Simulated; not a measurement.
The reference is InAs in the zinc blende structure (space group F-43m, No. 216).

```
CELL_PARAMETERS angstrom
      0.00000     3.09316     3.09316
      3.09316     0.00000     3.09316
      3.09316     3.09316     0.00000
ATOMIC_POSITIONS crystal
  As 0.75000 0.75000 0.75000
  In 0.00000 0.00000 0.00000
```

The other end (x = 1) is InSb in the zinc blende structure (space group F-43m, No. 216): 36.52 Å³/atom, gap zero.

Level of theory: Kohn–Sham DFT with the PBE functional, run with PAW and 420 eV plane waves, no spin-orbit coupling.

Sb replaces a fraction x of As; each row is one arrangement (x, atoms in the cell, starting space group or random), fully relaxed.

One change was made to it. Results:

| quantity | base | after |
|---|---|---|
| mean first-shell distances | – | As–In 2.707 Å (end compound 2.679 Å), Sb–In 2.861 Å (end compound 2.873 Å) |
| band gap | zero | zero |
| volume per atom | 29.59 Å³ | 34.08 Å³ |
| mixing energy (to 0.01 eV only: unlike meshes or grids) | – | +0.01 eV/atom |

Q: Which of these changes matches the shifts?
(A) x(Sb) = 0.25, 8 atoms, Pmm2
(B) x(Sb) = 0.333, 6 atoms, P3m1
(C) x(Sb) = 0.667, 6 atoms, Imm2

A: C, x(Sb) = 0.667, 6 atoms, Imm2. For comparison, the mean first-shell distances in the other runs: x(Sb) = 0.333, 6 atoms, P3m1 gives As–In 2.710 Å (end compound 2.679 Å), Sb–In 2.820 Å (end compound 2.873 Å); x(Sb) = 0.25, 8 atoms, Pmm2 gives As–In 2.694 Å (end compound 2.679 Å), Sb–In 2.832 Å (end compound 2.873 Å).

Each cell is one ordered arrangement of few atoms, which overstates ordering effects compared with a random alloy. With Sb present, leaving out spin-orbit coupling can change the band edges. Stability against distortions was not tested. The final runs are not spin-polarised. A zero or small gap of In3Sb2As, InAs, InSb and In3SbAs2 can be the functional's error rather than a property of the material.
